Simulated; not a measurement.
# WSe2 under a change: 2 layers

The reference is WSe₂ in the 2H-MoS2 type structure (space group P6_3/mmc, No. 194; a = 3.279 Å, c = 12.786 Å; layered, stacked along the Cartesian z axis).

Perturbation: a free-standing slab of 2 layers (6 atoms, 3 a layer) is cut normal to the stacking axis, with 15 Å of vacuum and the in-plane cell relaxed.

Level of theory: DFT with PBE-D3(BJ), PAW potentials and a 420 eV plane-wave cutoff, no spin-orbit coupling, earlier PAW set. Settings: 12×12×1 k-points, 0.05 eV Fermi–Dirac smearing, for the changed cell.

The layer's space group (with vacuum) is P-3m1 (No. 164) and the shortest interatomic distance hardly moves (4.788 bohr against 4.791 bohr). The band gap rises by 0.40 eV to 1.27 eV and the gap character comes out as indirect, Γ → K–Γ (47 % along). The smallest direct gap increases by 0.058 eV (1.57 eV → 1.62 eV) and the hole mass (in plane) amounts to 1.1 mₑ (at Γ). The valence-band top at Γ (three highest levels, from the VBM) changes from 0.00, -0.96, -1.20 eV to 0.00, -0.74, -1.29 eV and the excess energy per area of both faces (slab less bulk energy over the cell's area: twice a surface energy) amounts to 0.61 J/m². The thickness between the outermost nuclei amounts to 9.77 Å and the in-plane lattice parameter a rises by 0.007 bohr, from 6.196 bohr to 6.203 bohr.

Slab and bulk use different k-meshes, which limits the precision of the excess energy. Spin-orbit coupling, missing from the scalar runs, can matter with W. Effective masses come from finite differences of ±0.01 Å⁻¹. No phonon test of stability was made. Labels are those of the standard path for the cell's own space group.
